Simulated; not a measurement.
## Defect calculation: Ru vacancy + Ir on the Ru site (V_Ru+Ir_Ru) in hcp Ru

The numbers are results of PBE, PAW (plane waves to 420 eV), not measurements. Details: 48-site cell; 4×4×4 shifted k-points; start: the Ru site; Ru 2.72 Å away; no spin–orbit coupling; not converged in cell size; the relaxation kept the symmetry of the starting site; relaxed from one start, so a lower configuration may exist; flagged in the runs: a host that isn't quite at rest in this cell.

Neighbours after relaxation, in Å: of the emptied site: Ru 2.63, Ru 2.63, Ru 2.63, Ru 2.63, Ru 2.64, Ru 2.64, Ir 2.70, Ru 2.70 (the shell may go on); of the Ir atom: Ru 2.66, Ru 2.66, Ru 2.67, Ru 2.67, Ru 2.68, Ru 2.68, Ru 2.72, Ru 2.72 (the shell may go on).

Formation energies E_f are those of the neutral cell. Chemical conditions: host crystal and elements as references (Δμ(Ru) = 0.00 eV, Δμ(Ir) = 0.00 eV; Ir taken from its element, since no compound that bounds it was computed at this level; only phases computed here count, gases as isolated molecules at 0 K). Reference phases: Ir: fcc Ir, Ru: hcp Ru.

```json
[
 {"charge": "0", "moment (μB)": "not spin-polarised", "largest move off a lattice site (Å)": "0.04", "E_f, host crystal and elements as references (eV)": "2.44"}
]
```

Flagged in the runs: a host that isn't quite at rest in this cell.

All states together cost around 60 core-minutes (rough).
